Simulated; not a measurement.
```xyz
4
Lattice="4.3654 0.0000 0.0000 -2.1827 3.7805 0.0000 0.0000 0.0000 7.1724" Properties=species:S:1:pos:R:3 pbc="T T T"
In     0.0000     0.0000     0.0016
As     0.0000     0.0000     2.6881
In     0.0000     5.0407     3.5878
As     0.0000     5.0407     6.2743
```

Values marked by level come from PBE (plane waves to 420 eV, PAW); HSE06 (plane waves to 420 eV, PAW). Geometries and values that name no level are of the first. Spin–orbit coupling is left out; PBE gaps are too small against experiment. Its k-point mesh 12×12×6, Fermi–Dirac width 0.01 eV. HSE06 ran on meshes of its own (6×6×3); its edges and gaps are taken over the mesh and over extra points off it, mostly where PBE has its edges.

Task: Which polytype is this, and how does it compare with the cubic form?

Result: InAs 2H (hh), stacking AC, hexagonality 100 %, space group P6_3mc (in a form that need not be the stable one); +8.6 meV/atom against 3C, layer spacing over a = 0.8215 (ideal 0.8165), HSE06 gap 0.17 eV.
